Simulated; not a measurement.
Partial pair distribution functions of a relaxed model of amorphous silicon (Si$_{48}$), broadened by 0.06 Å; density 2.29 g/cm³. All values below come from PBE, scalar-relativistic without spin-orbit coupling (plane waves to 420 eV, PAW).

A CHGNet melt-quench gave the starting glass, which DFT then relaxed. The hot cell started wider than the set density and was brought back towards it in steps. It is the lowest in DFT energy of 2 quenches. It is a model cell: composition and starting density were chosen by hand, and all elements were melted together. No dispersion term was used. Its density started from a set value of 2.15 and ended at 2.29 g/cm³. The quench (nominally 290 K/ps over its main leg) was far faster than any real one, so the model tends to hold more defects than a real film. A cell of this size samples the disorder only roughly. Volume and shape were free in the relaxation. Stress components on the final sampling reach 0.5 GPa. On a 2×2×2 Γ-centred mesh force components of up to 0.26 eV/Å stay, since the relaxation ran on one k-point at (1/4, 1/4, 1/4).

```csv
r (Å),g Si-Si
2.10,0.00
2.20,0.33
2.30,3.47
2.40,5.44
2.50,1.88
2.60,0.29
2.70,0.06
2.80,0.05
2.90,0.21
3.00,0.21
3.10,0.44
3.20,0.89
3.30,0.75
3.40,0.64
3.50,1.08
3.60,1.27
3.70,1.42
3.80,1.68
3.90,1.52
4.00,1.44
4.10,1.26
4.20,1.28
4.30,1.17
4.40,0.92
4.50,0.81
4.60,0.72
4.70,0.78
```

Within 2.70 Å each Si has 4.04 Si neighbours on average.
